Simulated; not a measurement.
The parent structure is InSb in the zinc blende structure (space group F-43m, No. 216; a = 6.5561 Å). Axes: x, y, z lie along the cube axes.

Structures relaxed with plane-wave PAW DFT at the r2SCAN level (unnamed code 500 eV), no SOC.

Base:

Simulated powder pattern, Cu Kα1, λ = 1.54056 Å (kinematic, ideal powder, no thermal factors, no anomalous dispersion; the 10 strongest lines at most, above 2 %, up to 2θ = 90°):

| 2θ (°) | I/Imax (%) | hkl |
|---|---|---|
| 23.48 | 100 | (111) |
| 38.82 | 80 | (220) |
| 45.87 | 49 | (311) |
| 56.06 | 13 | (400) |
| 61.61 | 20 | (331) |
| 70.28 | 27 | (422) |
| 75.25 | 15 | (333) |
| 83.31 | 8.4 | (440) |
| 88.07 | 15 | (531) |

It is then changed as follows: biaxial strain +0.50 %, plane normal [001], relaxed out of plane (Cartesian); in-plane vectors clamped, the third vector and the atoms free.

After the change:

Simulated powder pattern, Cu Kα1, λ = 1.54056 Å (kinematic, ideal powder, no thermal factors, no anomalous dispersion; the 10 strongest lines at most, above 2 %, up to 2θ = 90°):

```tsv
2θ (°)	d (Å)	I/Imax (%)	hkl
23.45	3.791	100	(111)
38.62	2.330	27	(202)
38.82	2.318	53	(220)
45.67	1.985	33	(311)
46.03	1.970	16	(131)
55.76	1.647	9.0	(400)
61.60	1.504	13	(331)
70.02	1.343	18	(422)
70.43	1.336	8.8	(242)
74.85	1.268	7.4	(511)
```

The indices refer to the base's conventional cell, but with the axes reordered: the middle index belongs to z, the strain normal, and the first and last to the in-plane axes; one index is shown for lines that coincide. The space group is now I-4m2 (No. 119).

Stability against distortions was not tested. All final runs are without spin polarisation.
